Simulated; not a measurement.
Consider a 16-atom cell of Cu(Ga,Sc)O2 started in the delafossite structure, site fractions Ga 0.500, Sc 0.500, short-range order -0.33 in the first shell of the mixed sites (0 is random, a negative value favours unlike neighbours), space group P2/m at the end, an ordered arrangement that its symmetry holds. Its start:

```xyz
16
Lattice="3.1186 5.4024 0.0021 3.1194 -5.4029 0.0000 -1.5614 -0.9015 -5.7593" Properties=species:S:1:pos:R:3 pbc="T T T"
Sc     1.5585     0.8998    -2.8786
Sc     3.1181    -1.8017    -2.8786
Ga    -0.0008    -1.8014    -2.8797
Ga     1.5588    -4.5029    -2.8797
Cu     1.5597    -2.7014     0.0000
Cu     0.0000     0.0000     0.0000
Cu     3.1190    -0.0002     0.0010
Cu     1.5593     2.7012     0.0010
O     -0.0561    -0.0324    -1.8548
O      1.5035    -2.7339    -1.8548
O      1.6307     2.7424    -1.8488
O      3.1903     0.0410    -1.8488
O      3.1731     1.8320    -3.9025
O      4.7327    -0.8695    -3.9025
O      1.4863    -0.9429    -3.9084
O      3.0459    -3.6443    -3.9084
```

Levels used, each named beside its values: PBE (plane waves to 420 eV, PAW); HSE06 (plane waves to 420 eV, PAW). Geometries and values that name no level are of the first. Scalar-relativistic, without spin–orbit coupling; PBE gaps are too small against experiment. Its k-point mesh 5×4×4, Fermi–Dirac width 0.01 eV. HSE06 ran on meshes of its own (3×3×3); its edges and gaps are taken over the mesh and over extra points off it, mostly where PBE has its edges.

**Question.** Predict the alloy's volume, bond lengths and gap.

**Answer.** 
- volume per atom: 12.22 Å³
- O–Sc bonds: 2.118 Å on average, from 2.107 to 2.141 (12)
- nearest Cu–Sc distances (not bonds): 3.393 Å on average, from 3.392 to 3.393 (12)
- Ga–O bonds: 2.039 Å on average, from 2.020 to 2.048 (12)
- Cu–O bonds: 1.851 Å on average, from 1.850 to 1.852 (8)
- structure type: still delafossite, with two O neighbours to each Cu and six to each Ga and Sc
- PBE gap over the mesh and a search of the zone: 1.38 eV
- HSE06 gap (3×3×3 mesh): 2.75 eV
